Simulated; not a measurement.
Given:

```xyz
2
Lattice="0.0360 2.6817 2.6817 2.6817 0.0360 2.6817 2.6817 2.6817 0.0360" Properties=species:S:1:pos:R:3 pbc="T T T"
Zn     0.0069     0.0069     0.0069
S      1.3430     1.3430     1.3430
```

Level of theory: PBE with spin-orbit coupling, rigid bands (plane waves, PAW). Condition of this run: biaxial stress in (111) of 2 GPa (compression positive) (the target of the relaxation). Geometry: cell and atoms relaxed with PBEsol, then loaded as said.

### Question
What conductivity effective mass do dilute holes have at 300 K, taken from the conductivity averaged over all directions?

### Answer
0.76 mₑ.

### Question
What conductivity effective mass do dilute electrons have at 300 K, with the same average?

### Answer
0.192 mₑ.

### Question
And the band gap?

### Answer
2.23 eV at this level; semilocal functionals usually fall short of the measured gap.

Rigid bands, one relaxation time for all states, no polarons. Geometry: cell and atoms relaxed with PBEsol.
